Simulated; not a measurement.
## CsSnBr3, pressure series

Start from CsSnBr3 in the cubic perovskite structure (space group Pm-3m, No. 221; a = 5.896 Å).

Cell and atoms are relaxed at each pressure.

Level of theory: PBE (PAW, spin-orbit coupling left out), earlier PAW set.

| pressure (GPa) | volume per atom (Å³/atom) |
|---|---|
| -2 | 47.293 |
| -1 | 43.491 |
| 0 | 40.997 |
| 0.9 | 39.303 |
| 2.1 | 37.503 |
| 4.5 | ? |
| 9 | 31.624 |
| 15 | 28.835 |
| 22.5 | 26.428 |

Task: Fit the third-order Birch–Murnaghan form P(V) = (3B₀/2)[(V₀/V)^(7/3) − (V₀/V)^(5/3)]·[1 + (3/4)(B₀′ − 4)((V₀/V)^(2/3) − 1)] (squares taken in P) to the rows shown and predict the withheld row.

Result: Least squares on the printed values gives V₀ = 41.037 Å³/atom, B₀ = 19.6 GPa, B₀′ = 4.3; this predicts 34.912 Å³/atom, and the run gives 34.847 Å³/atom, 0.065 lower.

The mesh was chosen for an insulator and is coarse for the gapless case. Load acts through the strain it causes; cell and atoms are relaxed under it. Stability against distortions was not tested. Competing high-pressure phases were not computed. The final runs are not spin-polarised. Many cubic perovskites are stable only at high temperature; tilts and polar distortions were not tested.
